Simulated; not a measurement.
In a free zigzag chain of Sn atoms, spin-degenerate bands cross the Fermi level 2 times between Γ and the zone edge.

These are PBE (plane waves to 420 eV, PAW) values and carry that method's errors. Mesh 1×1×64. No spin polarisation, so a magnetic state wasn't tested. Isolated but for its images some 11 Å away. A hypothetical model. It keeps the symmetry and period of its start, so it need not be a minimum against all distortions. Pairing along the axis, which can open a gap, is among the distortions not tried. Spin–orbit coupling is left out. The two bands meet each other at the Fermi level, and in so heavy an element the coupling can open a gap there, so that the chain would no longer be a metal. What follows holds for the bands without it.

What are the conductance and the two-terminal resistance of a perfect, endless piece?

Each crossing on the half of the zone with k > 0 has a partner at −k, so it gives one mode in each direction. Counting spin there are 4 modes, each carrying e²/h = 38.74 μS. G = 4 × 38.74 = 155.0 μS and R = 1/G = 6.45 kΩ, whatever the length. Scattering by phonons, roughness and contacts can only raise R.
